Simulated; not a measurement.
Base system: Al₂Cu (space group I4/mcm, No. 140; a = 6.006 Å, c = 4.791 Å).

Calculations: r2SCAN, no SOC, earlier PAW set.

Base values:

- c/a ratio = 0.798
- Volume per atom = 14.40 Å³

Modification: full substitution Cu → Zn; the structure is relaxed again.

Question: Estimate the effect on the c/a ratio and volume per atom.

Answer: The c/a ratio increases by 0.010 (0.798 → 0.808); the volume per atom goes up by 1.53 Å³ to 15.93 Å³.

No phonon test of stability was made. As relaxed here, Al2Zn is a hypothetical phase, not in the database extracts checked. All final runs are without spin polarisation.
